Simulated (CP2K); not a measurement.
Worked example: relaxation of cell and atoms of CaCuSi (P-6m2, 3 atoms in the cell) in CP2K.

Level of theory: CP2K with PBEsol, GPW, DZVP-MOLOPT-SR-GTH basis, GTH-PBE potentials (GTH_POTENTIALS).

```
CELL_PARAMETERS angstrom
      4.12183     0.00000     0.00000
     -2.06092     3.56961     0.00000
      0.00000     0.00000     4.08101
ATOMIC_POSITIONS crystal
  Ca 0.00000 0.00000 0.00000
  Si 0.33333 0.66667 0.50000
  Cu 0.66667 0.33333 0.50000
```

Reference input (self-consistent single point, DFT PBEsol, GPW, DZVP-MOLOPT-SR-GTH basis, GTH-PBE potentials (GTH_POTENTIALS)): CUTOFF = 600 Ry; REL_CUTOFF = 50 Ry; SMEAR/METHOD = GAUSSIAN; SIGMA = 0.1 eV; KPOINTS/SCHEME = MONKHORST-PACK 8 8 7; GAMMA_CENTERED = T; XC_FUNCTIONAL = PBE:PBESOL; Ca/BASIS_SET = DZVP-MOLOPT-SR-GTH-q10; Ca/POTENTIAL = GTH-PBE-q10; Si/BASIS_SET = DZVP-MOLOPT-SR-GTH-q4; Si/POTENTIAL = GTH-PBE-q4; Cu/BASIS_SET = DZVP-MOLOPT-SR-GTH-q11. This run's input differs from it in these lines:

```diff
@@ -2,3 +2,3 @@
   PROJECT calc
-  RUN_TYPE ENERGY_FORCE
+  RUN_TYPE CELL_OPT
   PRINT_LEVEL LOW
@@ -14,2 +14,3 @@
       EPS_DEFAULT 1E-10
+      EXTRAPOLATION USE_GUESS
     &END QS
@@ -22,3 +23,3 @@
       SCF_GUESS ATOMIC
-      EPS_SCF 1E-6
+      EPS_SCF 1E-7
       MAX_SCF 100
@@ -97,2 +98,20 @@
 &END FORCE_EVAL
+&MOTION
+  &CELL_OPT
+    OPTIMIZER BFGS
+    MAX_ITER 60
+    MAX_FORCE 4E-4
+    RMS_FORCE 3E-4
+    EXTERNAL_PRESSURE [GPa] 0
+    PRESSURE_TOLERANCE [bar] 200
+  &END CELL_OPT
+  &PRINT
+    &CELL ON
+    &END CELL
+    &RESTART OFF
+    &END RESTART
+    &RESTART_HISTORY OFF
+    &END RESTART_HISTORY
+  &END PRINT
+&END MOTION
```

Output, abridged:

```
 SCF WAVEFUNCTION OPTIMIZATION

  Step     Update method      Time    Convergence         Total energy    Change
     1 NoMix/Diag. 0.30E+00      -     1.64017174       -88.8625277555 -8.89E+01
     2 Broy./Diag. 0.30E+00      -     0.35344435       -91.3482509962 -2.49E+00
     3 Broy./Diag. 0.30E+00      -     0.08625777       -87.5381348764  3.81E+00
     4 Broy./Diag. 0.30E+00      -     0.05918158       -88.2506351508 -7.13E-01
     5 Broy./Diag. 0.30E+00      -     0.01653896       -88.6675105013 -4.17E-01
     6 Broy./Diag. 0.30E+00      -     0.00684977       -88.5737017949  9.38E-02
   [... 7 lines left out ...]
    14 Broy./Diag. 0.30E+00      -     0.00000081       -88.6186370967  1.55E-05
    15 Broy./Diag. 0.30E+00      -     0.00000065       -88.6186425475 -5.45E-06
    16 Broy./Diag. 0.30E+00      -     0.00000011       -88.6186424448  1.03E-07
    17 Broy./Diag. 0.30E+00      -     0.00000004       -88.6186427389 -2.94E-07
  *** SCF run converged in    17 steps ***

  Overlap energy of the core charge distribution:               0.00000000195057
  Self energy of the core charge distribution:               -146.99276353517951
  Core Hamiltonian energy:                                     40.69882220460747
  Hartree energy:                                              31.54254136316234
  Exchange-correlation energy:                                -13.86672442364127
  Smearing free energy correction:                             -0.00051834976771
  Fermi energy:                                                 0.21846263020822

  Total energy:                                               -88.61864273885391
  Total energy (extrapolated to sigma->0):                    -88.61838356397006

   [... lines left out ...]
  Fermi energy:                                                 0.21880745731911
  Total energy:                                               -88.61866473606941
 OPT| Pressure deviation [bar]                                 -13550.5523299676
 OPT| Pressure tolerance [bar]                                    200.0000000000
 OPT| Pressure is converged                                                   NO
  Fermi energy:                                                 0.22470031567304
  Total energy:                                               -88.61882862524514
 OPT| Pressure deviation [bar]                                   -199.2193206417
 OPT| Pressure tolerance [bar]                                    200.0000000000
 OPT| Pressure is converged                                                  YES
   [... lines left out ...]
  Smearing free energy correction:                             -0.00051493369503
  Fermi energy:                                                 0.22470031567304

  Total energy:                                               -88.61882862524514
  Total energy (extrapolated to sigma->0):                    -88.61857115839763

 ENERGY| Total FORCE_EVAL ( QS ) energy [hartree]            -88.618828625245143
```

The run converged. 

Summary of the result:
Free energy E − TS: -2411.4412 eV
Fermi level (on the code's own zero): 6.11 eV
Pressure: -0.02 GPa
Largest force (vector length): 0.012 eV/Å
Final cell: a = 4.0936 Å, b = 4.0937 Å, c = 4.0633 Å, α = 90.00°, β = 90.00°, γ = 120.17°
Final volume per atom: 19.62 Å³
Relaxation steps: 9

The starting cell comes from a database of computed structures (which also holds hypothetical and non-ambient phases and stackings), without a prior relaxation at this level. Spin polarisation is off. The cell was relaxed without symmetry constraints, and a shear stress of about 0.09 GPa is left at the end: γ = 120.17° instead of the hexagonal 120° reflects this loose convergence and is no sign of a real distortion. Values carry the incompleteness of an atom-centred basis. The potentials were made for another functional than the one used.

Cost on one core of a shared machine: roughly 6 min.
